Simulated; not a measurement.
# wurtzite AlN: the defect Mn on the Al site

The numbers are results of PBE, PAW (plane waves to 420 eV), not measurements. A 3×2×2 supercell of 96 sites was used; the energies come from a 2×2×2 shifted sampling of its zone. Site at the start: the Al site. Finite-size correction: monopole term and site-potential alignment. Dielectric constants: PBE linear response of the host. Host gap at this level: 4.03 eV. These values are not converged in cell size to better than tenths of an eV. PBE underestimates the host's gap, which shifts levels and can delocalise carriers. Spin–orbit coupling is left out, and no Hubbard U is applied to the open shells. Each state is the lowest found from its start.

Formation energies E_f are given with the Fermi level at the valence-band maximum. Chemical conditions: Al-rich (Δμ(Al) = 0.00 eV, Δμ(Mn) = -1.24 eV, bounded by MnAl12 (Im-3); only phases computed here count, gases as isolated molecules at 0 K); N-rich (Δμ(Al) = -2.74 eV, Δμ(Mn) = -0.44 eV, bounded by Mn2N (Pbcn); only phases computed here count, gases as isolated molecules at 0 K). Reference phases: Al: fcc Al, Mn: fcc-type Mn, layered antiferromagnet.

| charge | moment (μB) | largest move off a lattice site (Å) | image correction with alignment (eV) | E_f, Al-rich (eV) | E_f, N-rich (eV) | above the lowest spin state (eV) |
|---|---|---|---|---|---|---|
| +1 | 3.0 | 0.07 | 0.31 | 3.58 | 0.04 | 0.00 |
| +1 | 3.0 | 0.07 | 0.31 | 3.58 | 0.04 | 0.00 |
| 0 | 4.0 | 0.10 | 0.00 | 4.81 | 1.27 | 0.00 |
| 0 | not spin-polarised | 0.02 | 0.00 | 5.93 | 2.39 | 1.12 |
| −1 | 5.0 | 0.17 | 0.12 | 6.84 | 3.30 | 0.00 |
| −1 | 5.0 | 0.17 | 0.12 | 6.84 | 3.30 | 0.00 |
| −2† | 4.0 | 0.26 | 0.66 | – | – | 0.00 |
| −2† | not spin-polarised | 0.41 | 0.69 | – | – | 2.14 |

† Not settled in this cell, so no level is given: charge −2: level within 0.1 eV of a band edge or past it.

Starting moments that weren't kept: charge +1 began with 1 μB and ended with 3.0; charge −1 began with 1 μB and ended with 5.0.

Transition levels above the valence-band maximum: ε(+1/0) = 1.23 eV; ε(0/−1) = 2.02 eV. On the lower envelope of the bound states, inside the gap: (+1/0) at 1.23 eV; (0/−1) at 2.02 eV.

Flagged in the runs: a host whose relaxation on this sampling wasn't shown to rest.
